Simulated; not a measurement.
The structure below was relaxed with PBE-D3(BJ), no spin-orbit coupling, at P = −1 GPa.

```yaml
crystal:
  lattice:
    - [11.04577, 0.00000, 0.00000]
    - [0.00000, 3.88010, 0.00000]
    - [0.00000, 0.00000, 4.47459]
  atoms:
    - { symbol: Ge, position: [0.12426, 0.25000, 0.11696] }
    - { symbol: Ge, position: [0.37574, 0.75000, 0.61696] }
    - { symbol: Ge, position: [0.87574, 0.75000, 0.88304] }
    - { symbol: Ge, position: [0.62426, 0.25000, 0.38304] }
    - { symbol: Se, position: [0.85375, 0.25000, 0.49855] }
    - { symbol: Se, position: [0.64625, 0.75000, 0.99855] }
    - { symbol: Se, position: [0.14625, 0.75000, 0.50145] }
    - { symbol: Se, position: [0.35375, 0.25000, 0.00145] }
```

Task: Find the space group and the Wyckoff positions.

Result: Space group Pnma (No. 62); a = 11.0458 Å, b = 3.8801 Å, c = 4.4746 Å, α = 90.00°, β = 90.00°, γ = 90.00°

| atom | site | symmetry | x | y | z |
|---|---|---|---|---|---|
| Ge | 4c | .m. | 0.1243 | 0.2500 | 0.1170 |
| Se | 4c | .m. | 0.3538 | 0.2500 | 0.0014 |

Task: Describe the coordination.

Result: The crystal has 8 atoms in its conventional cell. Lattice parameters: a = 11.046 Å, b = 3.880 Å, c = 4.475 Å, α = 90.00°, β = 90.00°, γ = 90.00°. Ge sees 3 Se at 2.587–2.604 Å (trigonal pyramidal). Se is surrounded by 3 Ge at 2.587–2.604 Å (trigonal pyramidal). (Neighbours: up to the widest gap in distance over summed covalent radii, below 1.35, at either atom.)

No symmetry-breaking start was tried, so stability is untested. The D3 term's C6 switches between coordination references near this geometry, which can add small steps to energies.
